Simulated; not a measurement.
## Surface dipole against coverage: F on hcp Ru (0001)

One F atom in each cell of a four-layer slab of hcp Ru (0001), started at a threefold hollow (fcc) site; the adatom and the upper two layers relax, with a dipole correction. Δφ is the change of the top face's work function against the clean slab's 5.02 eV. By the Helmholtz relation an adatom's dipole is μ = |Δφ|/(0.377 eV × n) in debye, for n adatoms per nm². In Topping's model neighbouring dipoles depolarise each other, so that 1/μ = (1 + 9α·n^(3/2))/μ0 is a line in x = n^(3/2). Level of theory: PBE (plane waves to 420 eV, PAW). All cells sample the k points of the 1×1 cell's 12×12×1 mesh, with Fermi-Dirac smearing of 0.1 eV (energies taken to zero smearing), without spin polarisation or spin-orbit coupling.

```
cell  x (nm⁻³)  1/μ (1/D)  n (nm⁻²)  Δφ (eV)
----  --------  ---------  --------  -------
4×3       1.48      2.721      1.30    +0.18
3×3       2.28      2.715      1.73    +0.24
4×2       2.72      2.721      1.95    +0.27
3×2       4.19      2.721      2.60    +0.36
2×2       7.70      2.623      3.90    +0.56
1×1      61.56          ?     15.59        ?
```

Taking a straight line for 1/μ over the 5 complete rows: With u = x - 3.7, the rows have u = -2.2200, -1.4200, -0.9800, 0.4900, 4.0000. Means: u -0.026000, 1/μ 2.7002. About the means, the sum of products is -0.38618 and the sum of squares of u is 24.142; the slope is their ratio. Least squares gives 1/μ = 2.6998 - 0.01600·u. Residuals (row less fit): -0.0143, -0.0075, 0.0055, 0.0290, -0.0128; standard error 0.0208 (degrees of freedom: 3). At x = 0 the line gives 1/μ0 = 2.759, so a lone adatom carries about 0.4 D, its negative end outward; the slope is negative, which depolarisation alone can't give. But 1/μ is worked out from Δφ rounded to 0.01 eV, which in the dilute rows blurs it by about as much as the rows differ, so the slope is rough.

### Question
What does the fit predict for 1/μ at x = 61.56, and how far is the calculated value from it?

### Answer
u = 57.8600, so 1/μ = 2.6998 - 0.01600 × 57.8600 = 1.7740 1/D. The calculation gives 2.349 1/D, 0.5750 1/D above the prediction (154.6 % of the range of 1/μ in the table, this row's calculated value included). The row lies far outside the fitted rows, so this is an extrapolation that magnifies the rounding of Δφ: much of the gap may come from the rough slope and not from the model.

The model takes a square or triangular net of point dipoles; the 4×2, 3×2 and 4×3 nets are stretched, and dense layers bond among themselves. Chains in 3×1 and 2×1 cells were run too and aren't shown. Only series are tabulated where Δφ keeps its sign and exceeds 0.12 eV, and the fitted rows scatter about the line by under a tenth of the table's range with the 1×1 row included (standard error).

As a change of work function, the prediction is 0.377 × 15.59/1.774 = 3.31 eV in size, against 2.50 eV from the run.

Each row is one calculation, and the residuals are no larger than the rounding of Δφ allows, so they don't test the form.
